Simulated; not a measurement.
Starting geometry of a relaxation of a model of amorphous Hf₁₈O₄₁Nb₂, as a machine-learned potential (CHGNet) left it. It is a model cell: composition and starting density were chosen by hand, and all elements were melted together.

```xyz
61
Lattice="9.2561 0.0000 0.0000 0.0000 9.2561 0.0000 0.0000 0.0000 9.2561" Properties=species:S:1:pos:R:3 pbc="T T T"
Hf     9.0895     4.0976     8.5199
Hf     3.1046     2.6869     7.0294
Hf     3.1919     5.6475     9.0100
Hf     2.0965     2.2626     1.5492
Hf     7.8901     5.7652     2.8098
Hf     0.4621     2.5626     5.0221
Hf     2.5452     5.6276     5.3424
Hf     6.7727     4.4388     5.5545
Hf     4.7466     4.2215     2.2710
Hf     7.7247     1.6232     0.9270
Hf     0.6688     7.7557     9.1634
Hf     3.1141     7.6520     2.7500
Hf     5.5323     8.0490     5.0344
Hf     4.0353     9.1939     9.0024
Hf     6.3162     1.5770     6.6391
Hf     1.8359     8.7297     6.0479
Hf     8.2738     7.6348     6.2889
Hf     5.2204     1.0278     2.6595
O      5.0322     4.6970     0.2764
O      2.5318     7.1903     0.9390
O      0.7852     1.7041     3.1659
O      5.4877     0.8341     4.7004
O      4.8321     7.1275     8.7068
O      0.9312     3.1595     7.1115
O      6.4013     6.6559     1.6353
O      6.2313     2.7368     1.9419
O      0.2072     2.7748     0.7621
O      7.7385     2.5725     5.5929
O      2.7464     4.2048     1.1767
O      5.7712     0.4578     0.6956
O      3.2079     4.8814     7.1274
O      0.0598     0.1366     1.0473
O      2.4932     8.2174     7.9914
O      2.7602     1.8734     8.8945
O      7.9591     4.9095     0.9336
O      1.0579     5.7081     8.6951
O      7.7325     7.5364     4.1204
O      8.5718     4.5498     4.3059
O      3.6273     7.5850     5.5171
O      5.1648     3.2870     6.1945
O      4.4574     1.0407     7.3660
O      7.3927     4.7120     7.6122
O      7.4360     0.5976     2.7707
O      0.9389     6.7464     5.7962
O      3.2781     0.3706     1.6856
O      0.0366     7.1378     2.1404
O      6.4661     6.4185     5.9588
O      1.7421     8.4602     3.8460
O      7.4113     2.0104     8.2954
O      2.2241     1.4106     5.7665
O      6.7156     8.8660     6.5346
O      3.8052     2.5562     2.8329
O      3.4402     5.7627     3.4394
O      6.0618     4.8912     3.6605
O      7.9954     7.1734     8.4203
O      1.9943     3.8576     4.8739
O      9.1519     0.1313     5.1335
O      4.9690     8.2128     3.0981
O      0.2672     8.7834     7.4370
Nb     9.0480     8.8955     3.1501
Nb     6.5189     6.0755     9.1295
```

Computed with PBE, scalar-relativistic without spin-orbit coupling (plane waves to 420 eV, PAW). Sampling: the zone centre alone; Fermi-Dirac width 0.02 eV; no spin polarisation. The cell is held.

Neighbours within Hf-Hf 3.34 Å, Hf-O 2.56 Å, Hf-Nb 3.23 Å, O-O 1.58 Å, O-Nb 2.53 Å, Nb-Nb 3.12 Å count as bonded. Two cations that share two anions don't count as bonded, nor two that share one unless they lie closer than Hf-Hf 3.25 Å, Hf-Nb 3.15 Å, Nb-Nb 3.04 Å.

Problem. What does the relaxation do?

Solution. The energy falls by 16 meV/atom in 33 steps, and the largest force component goes from 0.68 to 0.015 eV/Å. The run converged. Stress components of up to 1.7 GPa stay. Mean coordination at one set of cut-offs (metal atoms count anions alone where O, N, F or Cl are present): Hf 6.11 to 6.17, O 3.00 to 3.00, Nb 6.50 to 6.00.

Problem. How do the atoms move (Å, apart from the cell's own change and a common shift)?

Solution. 
```
atom     dx     dy     dz
----  -----  -----  -----
O42    0.43   0.42  -0.60
O38    0.73  -0.08  -0.39
Hf13  -0.39   0.28   0.44
Nb61  -0.11   0.32   0.43
O56    0.43  -0.28   0.12
Hf17  -0.20  -0.46   0.12
O41    0.12  -0.35  -0.31
O25    0.03   0.30   0.34
O47   -0.42   0.10  -0.13
O37    0.37  -0.17   0.11
O58   -0.12   0.07   0.36
O39   -0.30  -0.12   0.17
O57   -0.05   0.32  -0.13
O49    0.05   0.33  -0.06
O59   -0.24  -0.22  -0.07
Hf8   -0.31   0.07   0.06
O28   -0.01   0.28  -0.14
Hf15   0.26  -0.03  -0.13
O55   -0.16   0.05   0.23
O19   -0.01   0.19   0.21
Hf16  -0.25  -0.09   0.03
Hf5    0.25  -0.07   0.03
O54    0.23  -0.10  -0.03
O33   -0.16   0.16   0.10
O35   -0.21   0.07  -0.06
O40    0.01  -0.06   0.22
O44   -0.14  -0.16   0.09
O22    0.13   0.19   0.00
O34    0.19   0.00  -0.10
Hf2    0.02  -0.04  -0.19
O48   -0.10  -0.16   0.02
Hf7   -0.16  -0.09  -0.01
Hf6    0.09   0.02  -0.15
O50   -0.02  -0.16   0.01
O21    0.11  -0.04  -0.11
Hf1   -0.05  -0.01  -0.14
O45    0.08  -0.12  -0.04
O30    0.08   0.03  -0.12
O20   -0.06  -0.11   0.07
O46   -0.02   0.05  -0.12
O51    0.13  -0.04   0.02
Hf4    0.00  -0.06  -0.12
O23   -0.09   0.07   0.04
O43   -0.03  -0.10  -0.07
O32    0.05   0.09  -0.02
Hf9   -0.03  -0.05   0.09
Hf14   0.02   0.03  -0.10
O52    0.00  -0.09  -0.04
O27    0.00   0.08  -0.06
O53    0.03  -0.07   0.04
Hf11  -0.06   0.01   0.06
Hf18   0.03  -0.07   0.00
O29    0.01  -0.07  -0.01
Hf3   -0.06  -0.03   0.02
O24    0.00   0.02  -0.07
Hf12  -0.02  -0.04   0.06
O36   -0.06  -0.03   0.01
Hf10  -0.03   0.03  -0.05
Nb60  -0.03   0.03   0.03
O26    0.03  -0.03   0.01
O31   -0.02   0.00   0.00
```
